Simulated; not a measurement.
Data:

End structure of the (110) surface of cubic BaHfO3 in its 1x1 cell (cut with top plane 2 O, bottom plane 2 O), relaxed from an ideal cut (the real face may reconstruct), outermost plane spacing 1.49 Å in the ideal cut (one of several cuts of this face), with 2 O a cell over the bulk's ratio, from a spin-polarised start (in the relaxation 10 Ba–O bonds broke):

```xyz
22
Lattice="4.2063 0.0000 0.0000 0.0000 5.9487 0.0000 0.0000 0.0000 28.0000" Properties=species:S:1:pos:R:3 pbc="T T T"
O      2.1032     1.4906     8.1507
O      2.1032     4.4580     8.1507
Ba     0.0000     2.9743     8.6173
Hf     2.1032     0.0000     9.5080
O      0.0000     0.0000     9.6502
O      2.1032     4.5020    11.0969
O      2.1032     1.4467    11.0969
Ba     0.0000     0.0000    12.4956
Hf     2.1032     2.9743    12.4654
O      0.0000     2.9743    12.6010
O      2.1032     1.4872    14.0000
O      2.1032     4.4615    14.0000
Ba     0.0000     2.9743    15.5044
Hf     2.1032     0.0000    15.5346
O      0.0000     0.0000    15.3990
O      2.1032     4.4210    16.9031
O      2.1032     1.5276    16.9031
Ba     0.0000     0.0000    19.3827
Hf     2.1032     2.9743    18.4920
O      0.0000     2.9743    18.3498
O      2.1032     1.4837    19.8493
O      2.1032     4.4650    19.8493
```

Set-up: 22 atoms, Ba4Hf4O14, 11.9 Å thick at the start; mesh 6x5x1; 0.025 eV smearing; dipole correction on; all atoms relaxed; symmetry of the start imposed; spin-polarised from one start with parallel moments (other orders not tried), ending with about 4.0 μB a cell; orders that need a larger cell were not tried, no spin-orbit, no U. The slab shows no gap over 0.04 eV on its mesh.

Task: Give the work function of the top face at the level the program with PBE.

Result: 6.26 eV

Task: What is the computed ionisation potential (bulk valence edge below the top vacuum level) (PBE)?

Result: 5.94 eV
